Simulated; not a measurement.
Rock-salt TbN, treated with PBE (PAW).

Settings: plane-wave cutoff 520 eV, spin-polarised with parallel moments, scalar-relativistic PAW data made under PBE.

Cell (measured lattice):

```
TbN
1.0
    0.00000     2.46100     2.46100
    2.46100     0.00000     2.46100
    2.46100     2.46100     0.00000
Tb N
1 1
Cartesian
  0.00000   0.00000   0.00000
  2.46100   2.46100   2.46100
```
Starting moments (μB, in the order of the record's atoms Tb N): 6.0 0.0.

Question: What does this level give for the magnetic moment (largest site, within a sphere)?

Answer: 
- magnetic moment (largest site, within a sphere): 5.94 μB

Note: the magnetic order was assumed, not searched for or taken from measurement; the 4f shell is treated without U or exact exchange, so its levels and filling can be wrong; cell and atoms aren't relaxed at this level.

Moments are spin moments.

Spin–orbit coupling is not included.

Static lattice: no zero-point or thermal effects.

Cost on a shared machine: around 2.3 core-minutes (rough).

The program is an electronic-structure code.
